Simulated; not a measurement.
# Zn(Sn,Ti)O3: SnTiZn2O6

A 20-atom cell of Zn(Sn,Ti)O3 started in the ilmenite structure, site fractions Sn 0.500, Ti 0.500, short-range order -1.00 among the nearest mixed sites of the first mixed sublattice (0 is random, a negative value favours unlike neighbours), space group R3 at the end, an ordered arrangement that its symmetry holds.

Levels used, each named beside its values: PBE (plane waves to 420 eV, PAW); PBE with spin-orbit coupling (plane waves to 420 eV, PAW); HSE06 (plane waves to 420 eV, PAW). Geometries and values that name no level are of the first. Values not marked SOC have no spin–orbit coupling; the runs are not spin-polarised. Its k-point mesh 5×4×3, Fermi–Dirac width 0.01 eV. HSE06 ran on meshes of its own (3×3×2); its edges and gaps are taken over the mesh and over extra points off it, mostly where PBE has its edges.

| Quantity | Value |
|---|---|
| volume per atom | 11.32 Å³ |
| O–Zn bonds (within 1.22 times the sum of covalent radii) | 2.104 Å on average, from 1.999 to 2.209 (18) |
| O–Sn bonds (within 1.22 times the sum of covalent radii) | 2.100 Å on average, from 2.047 to 2.152 (12) |
| O–Ti bonds (within 1.22 times the sum of covalent radii) | 2.008 Å on average, from 1.893 to 2.124 (12) |
| Sn–Zn bonds (within 1.22 times the sum of covalent radii) | 3.154 Å on average, from 3.154 to 3.154 (2) |
| PBE gap over the mesh and listed points off it | 2.48 eV |
| HSE06 gap (3×3×2 mesh) | 4.14 eV |
| PBE+SOC gap over the mesh and listed points off it | 2.48 eV |

```yaml
crystal:
  lattice:
    - [2.62781, -4.55152, 0.00006]
    - [2.62789, 1.51717, 4.73092]
    - [-5.25601, -3.03463, 4.73114]
  atoms:
    - { symbol: Zn, position: [0.99999, 0.26085, 0.63041] }
    - { symbol: Zn, position: [0.49999, 0.76085, 0.13041] }
    - { symbol: Zn, position: [0.00000, 0.71833, 0.35917] }
    - { symbol: Zn, position: [0.50000, 0.21833, 0.85917] }
    - { symbol: Sn, position: [0.00000, 0.70527, 0.85264] }
    - { symbol: Sn, position: [0.50000, 0.20527, 0.35264] }
    - { symbol: Ti, position: [0.00000, 0.29211, 0.14605] }
    - { symbol: Ti, position: [0.50000, 0.79211, 0.64605] }
    - { symbol: O, position: [0.35553, 0.14514, 0.59986] }
    - { symbol: O, position: [0.85553, 0.64514, 0.09986] }
    - { symbol: O, position: [0.63807, 0.84796, 0.41877] }
    - { symbol: O, position: [0.13807, 0.34796, 0.91877] }
    - { symbol: O, position: [0.84953, 0.35021, 0.39479] }
    - { symbol: O, position: [0.34953, 0.85021, 0.89479] }
    - { symbol: O, position: [0.17575, 0.66176, 0.60495] }
    - { symbol: O, position: [0.67575, 0.16176, 0.10495] }
    - { symbol: O, position: [0.79493, 0.99468, 0.75034] }
    - { symbol: O, position: [0.29493, 0.49468, 0.25034] }
    - { symbol: O, position: [0.18620, 0.02370, 0.24301] }
    - { symbol: O, position: [0.68620, 0.52370, 0.74301] }
```
